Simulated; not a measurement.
Start from InP in the zinc blende structure (space group F-43m, No. 216).

```yaml
crystal:
  lattice:
    - [0.00000, 2.97976, 2.97976]
    - [2.97976, 0.00000, 2.97976]
    - [2.97976, 2.97976, 0.00000]
  atoms:
    - { symbol: In, position: [0.00000, 0.00000, 0.00000] }
    - { symbol: P, position: [0.25000, 0.25000, 0.25000] }
```

Cartesian axes are those of the cell as printed.

Level of theory: PBE, PAW, cutoff 420 eV, no SOC.

For the base:

The band gap is 0.44 eV and the pressure is 0.0 kbar.

Modification: uniaxial strain ε_zz = +1.50 %, all other strain components held at zero; the atoms relax in the strained cell.

Q: What happens to the band gap?

A: The band gap decreases by 0.105 eV (0.44 eV → 0.34 eV).

Q: How does this affect the pressure?

A: The pressure (mean of the normal stresses, compression positive) goes from zero to -8.6 kbar.

No phonon test of stability was made.
